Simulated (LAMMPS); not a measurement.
Dislocations in Si (diamond structure), in cylinders with a held elastic rim.

Computed with classical force field (static), pair style edip, file Si.edip; code LAMMPS.

| dislocation | core energy | K | critical stress |
|---|---|---|---|
| 1/2<110> 60° mixed, start split 0, period 3.8 Å, shaken | 0.52 eV/Å | 78.9 GPa | between 4240 and 4750 MPa |
| 1/2<110> 60° mixed, start split 4, period 3.8 Å | 0.60 eV/Å | 78.9 GPa | between 4750 and 5320 MPa |
| 1/2<110> screw, start split 0, period 3.8 Å, shaken | 0.45 eV/Å | 62.5 GPa | - |
| 1/2<110> screw, start split 4, period 3.8 Å | 0.53 eV/Å | 62.5 GPa | between 4750 and 5320 MPa |
| 1/2<110> screw, start split 8, period 7.7 Å, shaken | 0.43 eV/Å | 62.5 GPa | between 4750 and 5320 MPa |

Caution: a held rim pushes back on a moving core: stresses under about 20 MPa are upper bounds.

Caution: potentials that reach first neighbours alone give the stacking fault next to no energy, so partial spacings and core energies hang on the start.

Caution (4 of the 5 rows): a line period of one Burgers vector keeps the cores from the reconstructions that double the period.
